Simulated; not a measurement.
## (Si)1/(GaP)7 zinc blende (110) superlattice on Si

A (110) superlattice of 1 layers of Si and 7 of GaP (both in the zinc blende type), in-plane lattice that of Si; the cell holds Si2Ga7P7.

Method: PBE (plane waves to 420 eV, PAW). No spin–orbit coupling; PBE gaps are too small against experiment. Its k-point mesh 6×5×2, Fermi–Dirac width 0.01 eV.

```
Quantity                                                                                         Result
----------------------------------------------------------------------  -------------------------------
period                                                                                          15.60 Å
in-plane lattice vector                                                                         3.869 Å
strain of bulk GaP held on this lattice, in plane and along the normal  -0.63 and -0.70 %, then +0.36 %
PBE gap of the superlattice over the mesh and listed points off it                              1.19 eV
```

```yaml
crystal:
  lattice:
    - [3.86904, 0.00000, 0.00000]
    - [0.00000, 5.46735, 0.00000]
    - [0.00000, 0.00000, 15.60399]
  atoms:
    - { symbol: Si, position: [0.00000, 0.98253, 0.00000] }
    - { symbol: Si, position: [0.50000, 0.22605, 0.00000] }
    - { symbol: Ga, position: [0.50000, 0.49108, 0.12285] }
    - { symbol: P, position: [0.00000, 0.74902, 0.12269] }
    - { symbol: Ga, position: [0.00000, 0.00672, 0.24833] }
    - { symbol: P, position: [0.50000, 0.25741, 0.25095] }
    - { symbol: Ga, position: [0.50000, 0.50479, 0.37546] }
    - { symbol: P, position: [0.00000, 0.75622, 0.37400] }
    - { symbol: Ga, position: [0.00000, 0.00491, 0.50000] }
    - { symbol: P, position: [0.50000, 0.25604, 0.50000] }
    - { symbol: Ga, position: [0.50000, 0.50479, 0.62454] }
    - { symbol: P, position: [0.00000, 0.75622, 0.62600] }
    - { symbol: Ga, position: [0.00000, 0.00672, 0.75167] }
    - { symbol: P, position: [0.50000, 0.25741, 0.74905] }
    - { symbol: Ga, position: [0.50000, 0.49108, 0.87715] }
    - { symbol: P, position: [0.00000, 0.74902, 0.87731] }
```
